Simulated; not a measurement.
Fermi-surface data of TiN (Fm-3m)

Here is the system:

```
CELL_PARAMETERS angstrom
      0.00000     2.10199     2.10199
      2.10199     0.00000     2.10199
      2.10199     2.10199     0.00000
ATOMIC_POSITIONS crystal
  Ti 0.00000 0.00000 0.00000
  N  0.50000 0.50000 0.50000
```

Method: PBEsol, rigid bands (plane waves, PAW, scalar-relativistic). How the cell was made: cell and atoms relaxed with PBEsol.

```json
{
  "density of states at the Fermi level": "0.802 states/(eV·cell), both spins",
  "bare Sommerfeld coefficient": "0.95 mJ/(mol of atoms·K²)",
  "drude_plasma_energy": "7.9 eV",
  "root-mean-square Fermi velocity": "7.5e5 m/s",
  "resistivity times τ": "7.8 ×10⁻²² Ω·m·s"
}
```

A metal at this level (no band gap); rigid bands, thermally averaged at 300 K, both spins. Spin-orbit coupling is left out. τ is one relaxation time for all states.
